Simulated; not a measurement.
Start of a relaxation of a bare NiAl wire along [100], square section, 18 atoms a period:

```xyz
18
Lattice="18.5000 0.0000 0.0000 0.0000 18.5000 0.0000 0.0000 0.0000 2.8900" Properties=species:S:1:pos:R:3 pbc="T T T"
Ni     5.6375     5.6375     0.0000
Ni     5.6375     8.5275     0.0000
Ni     5.6375    11.4175     0.0000
Al     7.0825     7.0825     1.4450
Al     7.0825     9.9725     1.4450
Al     7.0825    12.8625     1.4450
Ni     8.5275     5.6375     0.0000
Ni     8.5275     8.5275     0.0000
Ni     8.5275    11.4175     0.0000
Al     9.9725     7.0825     1.4450
Al     9.9725     9.9725     1.4450
Al     9.9725    12.8625     1.4450
Ni    11.4175     5.6375     0.0000
Ni    11.4175     8.5275     0.0000
Ni    11.4175    11.4175     0.0000
Al    12.8625     7.0825     1.4450
Al    12.8625     9.9725     1.4450
Al    12.8625    12.8625     1.4450
```

Level of theory: PBE (plane waves to 420 eV, PAW). Mesh 1×1×22. No spin polarisation, so a magnetic state wasn't tested. One-dimensional cell, images about 11 Å apart. An idealised model, cut from the bulk lattice. Fermi–Dirac width 0.05 eV. Atoms and the period are free.

What does it relax into, and how much energy is released?

The free energy falls by 1.588 eV a period.

```xyz
18
Lattice="18.5000 0.0000 0.0000 0.0000 18.5000 0.0000 0.0000 0.0000 2.6477" Properties=species:S:1:pos:R:3 pbc="T T T"
Ni     5.8643     5.8643     0.0000
Ni     5.6050     8.4659     0.0000
Ni     5.3506    11.0126     0.0000
Al     7.2045     7.2045     1.3238
Al     7.0281     9.9299     1.3238
Al     6.6065    12.5879     1.3238
Ni     8.4659     5.6050     0.0000
Ni     8.7305     8.7305     0.0000
Ni     8.5020    11.5662     0.0000
Al     9.9299     7.0281     1.3238
Al    10.1804    10.1804     1.3238
Al    10.0167    12.9985     1.3238
Ni    11.0126     5.3506     0.0000
Ni    11.5662     8.5020     0.0000
Ni    11.7061    11.7061     0.0000
Al    12.5879     6.6065     1.3238
Al    12.9985    10.0167     1.3238
Al    13.1440    13.1440     1.3238
```
